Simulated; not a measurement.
A structure of zinc blende CdSe, (110) cell, strained to InSb (CdSe held in this type, which need not be the stable form; held in plane at the lattice of InSb) (the substrate's cell is 0.3 % off cubic on its mesh, so the two in-plane strains differ) off equilibrium:

```yaml
crystal:
  lattice:
    - [4.69647, 0.00000, 0.00000]
    - [0.00000, 6.62475, 0.00000]
    - [0.00000, 0.00000, 4.19070]
  atoms:
    - { symbol: Cd, position: [0.00000, 0.00000, 0.00000] }
    - { symbol: Se, position: [0.50000, 0.25000, 0.00000] }
    - { symbol: Cd, position: [0.50000, 0.50000, 0.50000] }
    - { symbol: Se, position: [0.00000, 0.75000, 0.50000] }
```

Computed with PBE (plane waves to 420 eV, PAW). Spin–orbit coupling is left out. Its k-point mesh 7×5×8, Fermi–Dirac width 0.01 eV.

What forces act on the atoms (eV/Å, in the order given), and what is the pressure?


```
atom     Fx      Fy     Fz
----  -----  ------  -----
Cd1   0.000   0.293  0.000
Se2   0.000  -0.293  0.000
Cd3   0.000   0.293  0.000
Se4   0.000  -0.293  0.000
```

Pressure: -2.79 GPa.
